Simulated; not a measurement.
# (Zn,Be)Se alloys, zinc blende start, 16-atom cells

Cells and atoms relaxed. Order is of the mixed sites (0 random, negative unlike neighbours favoured); cells of high symmetry are ordered arrangements. Sheared cells and those that changed their type are left out. Enthalpies are against end members in the zinc blende type.

Level of theory: PBE (plane waves to 420 eV, PAW). Spin–orbit coupling is left out; PBE gaps are too small against experiment.

```
site fractions          space group  order in the first shell  volume (Å³/atom)  mixing enthalpy (meV a site of the first mixed sublattice)  PBE gap (eV)
----------------------  -----------  ------------------------  ----------------  ----------------------------------------------------------  ------------
(1) Zn 0.625, Be 0.375          R3m                     -0.07             21.15                                                          80          1.91
(2) Zn 0.750, Be 0.250         Amm2                     -0.11             21.93                                                          58          1.63
(3) Zn 0.750, Be 0.250         Amm2                     -0.11             21.93                                                          58          1.63
(4) Zn 0.875, Be 0.125        F-43m                     -0.14        (withheld)                                                          31    (withheld)
```

Problem. Some entries are withheld; supply them.

Solution. 
- (4) Zn 0.875, Be 0.125, PBE gap (eV): 1.41
- (4) Zn 0.875, Be 0.125, volume (Å³/atom): 22.76
